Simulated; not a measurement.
## Report: zincblende ZnS (F-43m), hydrostatic pressure

Cell and atoms are relaxed with r2SCAN to each stress (compression positive); bands and masses by r2SCAN with spin-orbit coupling, rigid bands (plane waves, PAW).

ZnS has the cubic space group F-43m (No. 216), the zinc blende structure, Pearson symbol cF8. Cell: a = b = c = 5.389 Å, α = β = γ = 90.00°. Zn on 4a is coordinated by 4 S at 2.334 Å (tetrahedral). S on 4d has 4 Zn at 2.334 Å (tetrahedral). (Neighbours: up to the widest gap in distance over summed covalent radii, below 1.35, at either atom; cation-cation and far metal-metal contacts left out.)
(The calculation used a cell of 2 atoms; values per cell refer to that cell.)

| stress (GPa) | ln(V/V₀) (%) | gap (eV) | mean mₑ* |
|---|---|---|---|
| -2.00 | 2.69 | 2.562 | 0.20 |
| 0 | 0 | 2.686 | 0.20 |
| 2.00 | -2.41 | 2.798 | 0.21 |
| 5.00 | -5.63 | 2.948 | 0.21 |
| 10.00 | -10.19 | 3.169 | 0.22 |

 Masses are conductivity masses at 300 K in electron masses, harmonic means over x, y and z.

Q: Estimate the bulk modulus from the two loads next to zero.

A: B ≈ −Δp/Δln V = 4.00 GPa/5.10 % = 78 GPa (r2SCAN), a mean over this interval.

Q: How fast does the gap move on either side of zero load?

A: Under tension, (2.562 − 2.686) eV over -2.00 GPa = 62 meV/GPa, or about -4.6 eV per unit ln V; under compression, (2.798 − 2.686) eV over 2.00 GPa = 56 meV/GPa, or about -4.6 eV per unit ln V. The two slopes part by 6 meV/GPa; gaps are resolved to about 0.01 eV, which allows 10 meV/GPa, so these rows don't tell them apart.

Masses are those of dilute carriers in rigid bands with one relaxation time, without polarons. Third decimals of gaps are kept for the arithmetic. Every relaxation keeps the zincblende phase (space group F-43m under this load), so a transition, a distortion that breaks the symmetry or fracture can't show.
